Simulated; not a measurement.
TlBiS2: response to strain

Take TlBiS₂ (space group R-3m, No. 166; a = 4.157 Å, c = 22.334 Å (hexagonal axes)) as the base. Axes: x lies along a and z along c of the hexagonal cell.

Strains are applied to the cell and any free atomic positions relax.

Level of theory: PBE, PAW, cutoff 420 eV, no SOC.

Notes on the quantities. energy relative to the base: free energy F.

```tsv
uniaxial strain ε_zz (%)	energy relative to the base (meV/atom)
-3	4.7
-2.4	3.0
-1.8	1.7
-1.2	0.7
-0.6	?
0	0.0
```

Q: Fit ΔE = Aε² + Bε³ (ε in %) to the rows shown and predict the withheld row.

A: Least squares on the printed values gives A = 0.509 and B = -0.0044 meV/atom (largest residual 0.0 meV/atom); this predicts 0.2 meV/atom, and the run gives 0.2 meV/atom, in agreement.

Whether these cells are dynamically stable was not tested.
